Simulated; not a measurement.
SiC (wurtzite, 2H), cut as (11-20) film, 4 layers, bare; geometry relaxed with PBE. The relaxation kept the symmetry of its start, so a lower minimum of less symmetry isn't excluded. The in-plane lattice is held at the bulk value. The smallest surface cell admits no reconstruction. With PBE the gap on the k-mesh of the run is 1.64 eV. k-points: Γ-centred 5×5×1 mesh; occupations: Fermi-Dirac, 0.020 eV; spin polarisation not allowed. Spin-orbit coupling is left out.

Task: What gap does HSE06 give on the same geometry and mesh?

Result: 2.43 eV, wider by 0.79 eV.
